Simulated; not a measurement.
Starting structure for O2 on the 1x1 (100) surface of beta Ga2O3 (cut with top plane Ga + 2 O), one in a 2x1 cell, started at the site 'top Ga'.

Host crystal: beta Ga2O3, with a band gap (PBE, scalar-relativistic without spin-orbit coupling).

```
CELL_PARAMETERS angstrom
      6.16684     0.00000     0.00000
      0.00000     5.87726     0.00000
      0.00000     0.00000    29.50000
ATOMIC_POSITIONS crystal
  O  0.25000 0.71473 0.32740
  O  0.75000 0.71473 0.32740
  O  0.25000 0.28361 0.32800
  O  0.75000 0.28361 0.32800
  Ga 0.00000 0.49961 0.33711
  Ga 0.50000 0.49961 0.33711
  Ga 0.25000 0.99844 0.35756
  Ga 0.75000 0.99844 0.35756
  O  0.00000 0.99641 0.39383
  O  0.50000 0.99641 0.39383
  O  0.00000 0.50340 0.40229
  O  0.50000 0.50340 0.40229
  Ga 0.25000 0.49755 0.43713
  Ga 0.75000 0.49755 0.43713
  Ga 0.00000 0.01015 0.46104
  Ga 0.50000 0.01015 0.46104
  O  0.25000 0.21809 0.46594
  O  0.75000 0.21809 0.46594
  O  0.25000 0.77578 0.46860
  O  0.75000 0.77578 0.46860
  O  0.00000 0.97675 0.53140
  O  0.50000 0.97675 0.53140
  O  0.00000 0.53445 0.53406
  O  0.50000 0.53445 0.53406
  Ga 0.25000 0.74239 0.53896
  Ga 0.75000 0.74239 0.53896
  Ga 0.00000 0.25499 0.56287
  Ga 0.50000 0.25499 0.56287
  O  0.25000 0.24913 0.59771
  O  0.75000 0.24913 0.59771
  O  0.25000 0.75613 0.60617
  O  0.75000 0.75613 0.60617
  Ga 0.00000 0.75409 0.64244
  Ga 0.50000 0.75409 0.64244
  Ga 0.25000 0.25292 0.66289
  Ga 0.75000 0.25292 0.66289
  O  0.00000 0.46892 0.67200
  O  0.50000 0.46892 0.67200
  O  0.00000 0.03780 0.67260
  O  0.50000 0.03780 0.67260
  O  0.25000 0.25292 0.74243
  O  0.37162 0.25292 0.77632
```

Method: PBE with D3(BJ) dispersion (plane waves to 420 eV, PAW).

Model: 42-atom slab, 10.2 Å thick at the start under the adsorbate (thin: gaps and levels are the slab's own), 3x4x1 mesh, Fermi-Dirac 0.01 eV, dipole correction, 20 atoms held, the rest relaxed; no symmetry held; spin-polarised from one start with parallel moments (other orders not tried), no spin-orbit, no U. Held atoms (counted from 1): 1, 2, 3, 4, 5, 6, 7, 8, 9, 10, 11, 12, 13, 14, 15, 16, 17, 18, 19, 20.

### Question
Which atoms move most when this structure relaxes, how far, and what energy is gained?

### Answer
the energy falls by 0.20 eV. The run ends with a moment of 2.0 μB a cell. At the end no host atom lies within bonding distance. In D3-corrected PBE it is, or lies within 0.03 eV of, the lowest of the starts that converged. Moves over a fifth of the largest (Å, atoms counted from 1):

```
atom    Δx    Δy    Δz
----  ----  ----  ----
O41   0.09  0.02  0.53
O42   0.43  0.01  0.07
```

Path of the relaxation:

```tsv
step	E − E_final (eV)	largest force component (eV/Å)
1	0.197	2.239
2	0.082	1.280
4	0.003	0.335
5	0.001	0.139
7	0.001	0.027
8	0.000	0.021
10	0.000	0.034
11	0.000	0.007
```
